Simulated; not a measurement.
HfO2, element substitutions

Consider HfO2 (space group P4_2/nmc, No. 137; a = 3.5675 Å, c = 5.1667 Å).

Each row replaces one element on all its sites; cell and atoms are relaxed.

Levels (PAW, earlier PAW set): PBEsol (420 eV, without spin-orbit coupling); r2SCAN (500 eV, without spin-orbit coupling).

Pressures by level, all at the geometries relaxed with PBEsol:

```tsv
case	PBEsol	r2SCAN
base	0.0 GPa	2.1 GPa
Hf → Al	0.0 GPa	…
O → Cl	0.0 GPa	…
```

**Question.** Complete the table.

**Answer.** 
- Hf → Al, r2SCAN: -0.8 GPa
- O → Cl, r2SCAN: 5.8 GPa

Other magnetic orders, which the real material may have, were not ruled out. Single points use the geometry relaxed with PBEsol. Their cutoffs differ, which shifts pressures a little. No phonon test of stability was made. As relaxed here, AlO2 and HfCl2 are hypothetical phases, not in the database extracts checked. Spin-polarised in the final run: PBEsol HfCl2 and r2SCAN HfCl2; the other runs are not. HfCl2 (to Fm-3m) changed shape or symmetry markedly on relaxing and may have left the parent's structure type. This is not the structure that HfO2 has at room temperature and ambient pressure.
